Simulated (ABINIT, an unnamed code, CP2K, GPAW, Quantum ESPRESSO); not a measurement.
**One structure in several programs: GaAs (F-43m, 2 atoms in the cell)**

Self-consistent single point.

```yaml
crystal:
  lattice:
    - [0.00000, 2.93460, 2.93460]
    - [2.93460, 0.00000, 2.93460]
    - [2.93460, 2.93460, 0.00000]
  atoms:
    - { symbol: Ga, position: [0.00000, 0.00000, 0.00000] }
    - { symbol: As, position: [0.25000, 0.25000, 0.25000] }
```

All programs got the same cell, k-point mesh and kind of occupations (in the unnamed code's words: kpoints.mp_grid.grid = 7 7 7; scf.occupations.method = gaussian; scf.occupations.width = 0.0147 Ry); potentials, basis and cutoffs are each program's usual ones.

```csv
code,model,pressure (GPa),k-points,cutoff
Quantum ESPRESSO,"PBE, SSSP 1.1.2 efficiency (PBE) pseudopotentials",-3.27,20,70 Ry
unnamed code,"PBE, default PAW files",-3.29,20,default
GPAW,"PBE, GPAW PAW datasets PBE (gpaw-data 1.0.1)",-2.79,20,600 eV
ABINIT,"PBE, norm-conserving pseudopotentials (PseudoDojo nc-sr-05 PBE standard)",-3.21,20,84 Ry
CP2K,"PBE, GPW, DZVP-MOLOPT-SR-GTH basis, GTH-PBE potentials (GTH_POTENTIALS)",-2.67,172,grid 600 Ry
```

No clean gap comes from Quantum ESPRESSO, the unnamed code, GPAW, ABINIT and CP2K: levels at the Fermi energy touch, overlap or are partly filled at this smearing.

The spread over the programs that give each value: pressure within about 0.6 GPa.

The starting cell comes from a database of computed structures (which also holds hypothetical and non-ambient phases and stackings), without a prior relaxation at this level. Its lattice was rescaled by a random factor within 2.5 % of one. On the unnamed code's run: In the base run, with a pressure of about -3 GPa the cell is away from its equilibrium volume at this level. The run gives no clean gap (levels at the Fermi energy touch, overlap or are partly filled at this smearing), which alone does not show that the compound is a metal.

Problem. Why do the programs differ, and what cannot be compared?

Solution. Differences of this kind can come from the potentials, where these differ, and from what each basis and cutoff leave unconverged. The valence holds different numbers of electrons (Quantum ESPRESSO 18, the unnamed code 28, GPAW 8, ABINIT 28, CP2K 18). The zero of total energies and Fermi levels follows the potentials and each program's conventions, so they are not compared here. CP2K uses small atom-centred bases, whose incompleteness enters pressures, forces and empty levels differently from a plane-wave cutoff. The unnamed code's pressure is given at a fixed set of plane waves, as the other plane-wave codes print theirs; with its correction for the finite basis it is -3.26 GPa. The programs reduce the same mesh by symmetry to different extents, which changes the work and not the result.

Left out of this page: Elk and FLEUR (not drawn, or without a comparable value); SIESTA (unsound by tests on forces, stress, charge or solver warnings).

Keys are those of the unnamed code.
